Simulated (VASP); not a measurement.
**ZrO2: transverse stress against strain**

ZrO2 (fluorite, Fm-3m, 10.843 Å³/atom and stress up to 0.24 GPa in the relaxed cell, cube axes along x, y and z) under an equal strain ε along x and y, with z held. PBEsol in VASP (plane waves, PAW), 600 eV, 10×10×10 Γ-centred mesh, Gaussian smearing 0.05 eV; ions are relaxed, or left where forces stay under 0.02 eV/Å, within the symmetry of each cell. Stress is positive for a compressed cell.

Here s stands for strain and y for stress zz.

```csv
strain (%),stress zz (GPa)
-2.50,?
-1.00,2.05
-0.50,0.87
0.00,-0.24
0.50,-1.27
1.00,-2.23
```

Using a straight line, estimate the missing y at s = -2.50 from the other rows, showing the fit.

Means: s 0, y -0.164. About the means, the sum of products is -5.3500 and the sum of squares of s is 2.5000; the slope is their ratio. Least squares gives y = -0.164 - 2.1400·s. Residuals (row less fit): 0.074, -0.036, -0.076, -0.036, 0.074; standard error 0.080 (degrees of freedom: 3). The slope gives the elastic constant 2C12 = 214 ± 5 GPa (± standard error of the fit, which holds the terms cut off). At the withheld row, y = -0.164 - 2.1400 × (-2.5) = 5.186 GPa. The calculation gives 6.12 GPa, 0.934 GPa above the prediction (11.2 % of the range of y in the table). The row lies outside the fitted rows, so this is an extrapolation. From the scatter of the fitted rows alone, a prediction at this place has a standard error of 0.154 GPa, so the miss is 6.1 times that.

A polynomial of degree 2 through the 7 other runs of the series gives 6.10 there, so most of the miss is curvature that the fit leaves out. The primitive cell can neither tilt nor turn polar against its symmetry, as such crystals can under strain. ZrO2 is here the high-temperature cubic form, which is unstable at 0 K; the monoclinic form is the stable one. Rows are the converged runs of the series near zero and its far end, less any whose ions stayed unrelaxed beside relaxed ones; series whose fitted rows scatter by over a few per cent of the range, as at a crossing or softening among them, aren't shown in this form. Most that stay on the fit to the last digits aren't either.
